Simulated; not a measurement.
Take KTaO$_{3}$ in the cubic perovskite structure (space group Pm-3m, No. 221; a = 3.9853 Å) as the base.

Structures relaxed with PBEsol (PAW; 420 eV plane waves; scalar-relativistic without spin-orbit coupling).

Base:

Simulated powder pattern, Cu Kα, λ = 1.54184 Å (kinematic, ideal powder, no thermal factors, no anomalous dispersion; the 10 strongest lines at most, above 2 %, up to 2θ = 90°):

```tsv
2θ (°)	I/Imax (%)	hkl
22.31	69	(100)
31.75	100	(110)
39.15	8.0	(111)
45.52	32	(200)
51.26	32	(210)
56.57	40	(211)
66.34	19	(220)
70.95	16	(221)
75.43	18	(310)
88.45	7.4	(320)
```

Now apply this change: an isotropic linear strain of +2.27 %; the atoms relax in the strained cell.

### Question
Predict the new powder pattern.

### Answer

Simulated powder pattern, Cu Kα, λ = 1.54184 Å (kinematic, ideal powder, no thermal factors, no anomalous dispersion; the 10 strongest lines at most, above 2 %, up to 2θ = 90°):

```
2θ (°)  I/Imax (%)    hkl
------  ----------  -----
21.81           69  (100)
31.03          100  (110)
38.25          7.9  (111)
44.46           32  (200)
50.04           33  (210)
55.20           41  (211)
64.69           20  (220)
69.14           16  (300)
73.47           18  (310)
86.00          7.3  (320)
```

The indices refer to the base's conventional cell; one index is shown for lines that coincide.

Stability against distortions was not tested.
